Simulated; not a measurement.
Take MoS₂ in the 3R-MoS2 type structure (space group R3m, No. 160; a = 3.1531 Å, c = 17.9913 Å (hexagonal axes); layered, stacked along the Cartesian z axis) as the base.

Modification: the layers are restacked (two layers a cell, second turned by 180° about an axis through Mo and not shifted, so that Mo lies above Mo, unlike in common 2H-MoS₂, where Mo lies above S; start P6_3/mmc; a/√3 is a third of the long diagonal of a hexagonal layer's cell, and shifts in brackets are in units of the in-plane vectors) and relaxed.

Levels (PAW): PBE-D3(BJ) (420 eV, spin-orbit coupling left out); r2SCAN (500 eV, no spin-orbit coupling).

The geometry is relaxed with PBE-D3(BJ).

* **PBE-D3(BJ) gap character**: indirect, Γ → K–Γ (47 % along)
* **PBE-D3(BJ) band gap**: 0.82 eV
* **PBE-D3(BJ) width of the top valence band**: 1.61 eV
* **PBE-D3(BJ) smallest direct gap**: 1.73 eV

Q: How does going to r2SCAN change the gap character, band gap, width of the top valence band and smallest direct gap?

A: The gap character (in this cell's own zone, which can be folded) stays indirect, Γ → K–Γ (47 % along); the band gap goes up by 0.11 eV to 0.93 eV; the width of the top valence band increases by 0.07 eV, from 1.61 eV to 1.68 eV; the smallest direct gap goes up by 0.11 eV (1.73 eV → 1.84 eV).

Single points use the geometry relaxed with PBE-D3(BJ). Whether these cells are dynamically stable was not tested. k-point labels follow each cell's own Brillouin zone.
